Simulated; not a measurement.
## Cr2GeC: pressure 5 GPa

Take Cr$_{2}$GeC (space group P6_3/mmc, No. 194; a = 2.8986 Å, c = 11.8915 Å; non-magnetic; a cell from a computed database, its experimental status unchecked) as the base.

The change: a hydrostatic pressure of 5 GPa.

The values are results of PBEsol, no SOC, not measurements. Settings: 18×18×4 k-points, 0.05 eV Fermi–Dirac smearing.

The volume per atom falls by 0.231 Å³ to 10.58 Å³ and the lattice parameter a drops by 0.022 Å, from 2.899 Å to 2.877 Å. The c/a ratio goes up by 0.005, from 4.103 to 4.108 and the shortest interatomic distance falls by 0.010 Å (1.959 Å → 1.949 Å). The band gap is still zero.

Cost of the whole job for the changed cell (relaxation, final SCF and bands): around 2.6 core-minutes (rough).

Load acts through the strain it causes; cell and atoms are relaxed under it. Stability against distortions was not tested. No other phases were tried under pressure. Seeded moments were not kept for the base. All final runs are without spin polarisation. Cr2GeC has a high density of states at the Fermi level and may be magnetic at this level.
